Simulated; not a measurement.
Take AlAs in the zinc blende structure (space group F-43m, No. 216; a = 5.678 Å) as the base.

All numbers come from r2SCAN (plane waves to 500 eV, PAW, without spin-orbit coupling).

Before the change:

- Electron mass: 0.82 mₑ along k, 0.24 mₑ across (at X)
- Valley order: X along ⟨100⟩ 1.82 eV; L along ⟨111⟩ 2.62 eV; Γ 2.63 eV

Now apply this change: a negative pressure, −1 GPa.

Task: What does the calculation give for the electron mass after the change?

Result: The electron mass goes from 0.82 mₑ along k, 0.24 mₑ across (at X) to 0.84 mₑ along k, 0.24 mₑ across (at X).

Task: Predict the new valley order.

Result: The valley order (the lowest conduction-band minima on the path, energy above the VBM, named in the base's zone) changes from X along ⟨100⟩ 1.82 eV; L along ⟨111⟩ 2.62 eV; Γ 2.63 eV to X along ⟨100⟩ 1.83 eV; Γ 2.52 eV; L along ⟨111⟩ 2.57 eV.

The levels and masses belong to the bands next to the band gap. Load acts through the strain it causes; cell and atoms are relaxed under it. Masses are band curvatures over ±0.01 Å⁻¹ around the edge. Along k means along the line from Γ to the band edge. No phonon test of stability was made.

The program is an electronic-structure code.
